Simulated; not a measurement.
Base system: HfO$_{2}$ in the fluorite structure (space group Fm-3m, No. 225).

```
CELL_PARAMETERS angstrom
      0.00000     2.52188     2.52188
      2.52188     0.00000     2.52188
      2.52188     2.52188     0.00000
ATOMIC_POSITIONS crystal
  Hf 0.00000 0.00000 0.00000
  O  0.25000 0.25000 0.25000
  O  0.75000 0.75000 0.75000
```

Cartesian axes are those of the cell as printed.

All numbers come from PBEsol (PAW; 420 eV plane waves; no spin-orbit coupling).

Strains are applied to the cell and any free atomic positions relax.

One change was made to it. Results:

The band gap shrinks by 0.19 eV to 3.50 eV; the electron mass changes from 1.1 mₑ along k, 0.70 mₑ across (at X) to 0.41 mₑ along z, 1.1 mₑ across (at Γ).

### Question
Name the change that was made.
A. uniaxial strain ε_zz = −2.00 %
B. uniaxial strain ε_zz = +0.50 %
C. uniaxial strain ε_zz = +1.00 %
D. uniaxial strain ε_zz = +1.50 %
E. uniaxial strain ε_zz = +2.50 %

### Answer
E, uniaxial strain ε_zz = +2.50 %. For comparison, the band gap in the other runs: uniaxial strain ε_zz = −2.00 % gives 3.56 eV; uniaxial strain ε_zz = +1.00 % gives 3.62 eV; uniaxial strain ε_zz = +0.50 % gives 3.66 eV; uniaxial strain ε_zz = +1.50 % gives 3.59 eV.

With Hf present, leaving out spin-orbit coupling can change the band edges. Masses are band curvatures over ±0.01 Å⁻¹ around the edge. Along k means along the line from Γ to the band edge. No phonon test of stability was made. This is not the structure that HfO2 has at room temperature and ambient pressure.
